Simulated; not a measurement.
ZnSe under load (space group I-4m2), r2SCAN with spin-orbit coupling, rigid bands. Condition of this run: uniaxial stress along [001] of 0.8 GPa (compression positive) (the target of the relaxation). Band gap 1.80 eV, N_c = 1.19e18 cm⁻³ and N_v = 1.12e19 cm⁻³ at 300 K, conductivity masses along z (a = (0.00, 2.83, 2.77) Å; b = (2.83, 0.00, 2.77) Å; c = (2.83, 2.83, 0.00) Å) of 0.136 mₑ (electrons) and 0.526 mₑ (holes). Take k_BT = 0.02585 eV.

Question: What thermal injection velocity √(2k_BT/πm) limits a ballistic channel along the direction named?

Answer: 1.46e7 cm/s for electrons and 7.42e6 cm/s for holes, a ratio of √(m_h/m_e) = 1.97, for dilute carriers.

Question: A film of it is 5 nm thick, with its normal along the direction named. Estimate the confinement energies in an infinite well.

Answer: ħ²π²/(2m t²) = 0.376 eV·nm²/(m/mₑ × t²) gives 111 meV for electrons and 28.6 meV for holes, so the gap would widen to about 1.94 eV. Finite barriers and nonparabolic bands lower this, and with several valleys or bands the heaviest mass along the normal sets the lowest level, not this average.

Question: Find the intrinsic carrier density and the intrinsic Fermi level.

Answer: n_i = √(N_c N_v) exp(−E_g/2k_BT) = 3.65e18 × exp(−34.81) = 2.8e3 cm⁻³. The level lies (k_BT/2) ln(N_v/N_c) = 29 meV from mid-gap (positive towards the conduction band). Each 0.1 eV added to the gap lowers n_i by a factor of 6.9.

Rigid bands with the computed gap; masses take one relaxation time for all states. Geometry: cell and atoms relaxed with PBEsol.
